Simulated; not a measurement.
Consider the energy of the reaction as written. Reaction: 2 cell B → cell A. A negative value means that the right-hand side lies lower.

Cell A: a slab of composition Bi16, 16 atoms, rectangular cell of 4.55 × 4.85 Å (22.1 Å²), symmetry Pbcm, 21.7 Å thick under 16 Å of vacuum, in-plane vectors held at the given values, so it may be strained; planes from bottom to top: Bi2 × 8; a model cell; spin state with PBE: run without spin, k-point mesh 10×10×1.
```yaml
crystal:
  lattice:
    - [4.55000, 0.00000, 0.00000]
    - [0.00000, 4.85000, 0.00000]
    - [0.00000, 0.00000, 38.07400]
  atoms:
    - { symbol: Bi, position: [0.00000, 0.03097, 0.29516] }
    - { symbol: Bi, position: [0.50000, 0.46903, 0.29516] }
    - { symbol: Bi, position: [0.50000, 0.53372, 0.21567] }
    - { symbol: Bi, position: [0.00000, 0.96628, 0.21567] }
    - { symbol: Bi, position: [0.50000, 0.03132, 0.45871] }
    - { symbol: Bi, position: [0.00000, 0.46868, 0.45871] }
    - { symbol: Bi, position: [0.00000, 0.53229, 0.37838] }
    - { symbol: Bi, position: [0.50000, 0.96771, 0.37838] }
    - { symbol: Bi, position: [0.00000, 0.03229, 0.62162] }
    - { symbol: Bi, position: [0.50000, 0.46771, 0.62162] }
    - { symbol: Bi, position: [0.50000, 0.53132, 0.54129] }
    - { symbol: Bi, position: [0.00000, 0.96868, 0.54129] }
    - { symbol: Bi, position: [0.50000, 0.03372, 0.78433] }
    - { symbol: Bi, position: [0.00000, 0.46628, 0.78433] }
    - { symbol: Bi, position: [0.00000, 0.53097, 0.70484] }
    - { symbol: Bi, position: [0.50000, 0.96903, 0.70484] }
```

Cell B: a slab of Bi (R-3m) cut along (0001), 8 atoms, hexagonal cell of 4.53 Å (17.8 Å²), symmetry P-3m1, 13.5 Å thick under 16 Å of vacuum, in-plane vectors held at the crystal's; planes from bottom to top: Bi × 8; all atoms within 0.5 Å of the crystal's sites, so no reconstruction; spin state with PBE: run without spin, k-point mesh 12×12×1.
```
Bi
1.0
    4.53207     0.00000     0.00000
   -2.26603     3.92488     0.00000
    0.00000     0.00000    29.23632
Bi
8
Cartesian
  2.26603   1.30829   7.86900
  0.00000   0.00000   9.50415
  0.00000   2.61659  11.84757
  2.26603   1.30829  13.46929
  0.00000   0.00000  15.76703
  0.00000   2.61659  17.38875
  2.26603   1.30829  19.73217
  0.00000   0.00000  21.36732
```

Plane-wave PAW calculations with the program, its default PAW set, cutoff 420 eV, 500 eV for r2SCAN. The structures are at rest with PBE+D3(BJ), within the held lattices; other levels are single points on them. Neutral cells; Fermi-Dirac smearing of at most 0.10 eV in the solids, energies taken to zero width. The lattices are those relaxed with PBE+D3(BJ) or held as stated, so at other levels the solids can be strained, which adds to the spread. A dispersion term (D3(BJ), or D4 for r2SCAN) was computed beside these levels and is taken off wherever the name lacks it. Nuclei at rest; no vibrational terms. The structures are the rest points that the relaxations reached, not proven lowest. The runs are scalar-relativistic, without spin-orbit coupling. No correction for cell size. The cells' k-point meshes differ in density, so the last digit is unsettled. Cell A has symmetry Pbcm and got no random move, so less symmetric positions, which may lie lower, weren't tried.

### Question
What is the computed value (PBE)?

### Answer
0.39 eV, for 2 cell B → cell A.

### Question
How does the value move with the functional?

### Answer
```json
[
 {"Functional": "PBE+D3(BJ)", "value (eV)": "-0.21", "less PBE": "-0.60"},
 {"Functional": "r2SCAN", "value (eV)": "0.50", "less PBE": "0.11"},
 {"Functional": "r2SCAN+D4", "value (eV)": "0.28", "less PBE": "-0.11"}
]
```

The levels span 0.71 eV, from PBE+D3(BJ) (-0.21) to r2SCAN (0.50). They disagree on the sign.
